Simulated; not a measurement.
Where the default PAW files enter, the runs use the earlier of the program's two default sets.

Consider the following.

```yaml
crystal:
  lattice:
    - [2.56397, 0.00000, 0.00000]
    - [0.00000, 2.56397, 0.00000]
    - [1.28198, 1.28198, 1.81300]
  atoms:
    - { symbol: B, position: [0.00000, 0.00000, 0.00000] }
    - { symbol: N, position: [0.25000, 0.75000, 0.50000] }
```

Space group of this cell: F-43m, zinc blende. The cell is taken as given; by r2SCAN its mean pressure is -5.4 GPa.

The current runs along the normal of the first two printed vectors, the (001) plane. All runs by the program, plane waves and PAW, without spin-orbit coupling; the base is r2SCAN. The mid-gap κ is the slowest decay over the wavevectors across the current, read at the grid energy nearest mid-gap. The energy grid has steps of 0.20 to 0.24 eV, so differences of a few thousandths in κ can come from the grid alone.

```json
[
 {"run": "base", "mean pressure (GPa)": "-5.4", "gap (eV)": "4.98", "mid-gap κ (1/Å)": "0.396"},
 {"run": "all lengths scaled by 0.98", "mean pressure (GPa)": "19.7", "gap (eV)": "5.05", "mid-gap κ (1/Å)": "0.397"},
 {"run": "all lengths scaled by 1.02", "mean pressure (GPa)": "-25.1", "gap (eV)": "4.90", "mid-gap κ (1/Å)": "0.395"},
 {"run": "lda in place of r2scan", "mean pressure (GPa)": "-14.4", "gap (eV)": "4.34", "mid-gap κ (1/Å)": "0.375"},
 {"run": "lengths across the current scaled by 0.98, ions clamped", "mean pressure (GPa)": "10.7", "gap (eV)": "4.83", "mid-gap κ (1/Å)": "0.393"},
 {"run": "lengths across the current scaled by 1.02, ions clamped", "mean pressure (GPa)": "-19.1", "gap (eV)": "___", "mid-gap κ (1/Å)": "___"},
 {"run": "lengths along the current scaled by 0.97, ions clamped", "mean pressure (GPa)": "6.5", "gap (eV)": "4.46", "mid-gap κ (1/Å)": "0.408"},
 {"run": "lengths along the current scaled by 1.03, ions clamped", "mean pressure (GPa)": "-15.8", "gap (eV)": "___", "mid-gap κ (1/Å)": "___"},
 {"run": "pbesol in place of r2scan", "mean pressure (GPa)": "-6.5", "gap (eV)": "___", "mid-gap κ (1/Å)": "___"}
]
```

### Question
Fill in the missing entries.

### Answer

- lengths across the current scaled by 1.02, ions clamped, gap (eV): 4.58
- lengths across the current scaled by 1.02, ions clamped, mid-gap κ (1/Å): 0.402
- lengths along the current scaled by 1.03, ions clamped, gap (eV): 4.67
- lengths along the current scaled by 1.03, ions clamped, mid-gap κ (1/Å): 0.391
- pbesol in place of r2scan, gap (eV): 4.27
- pbesol in place of r2scan, mid-gap κ (1/Å): 0.370
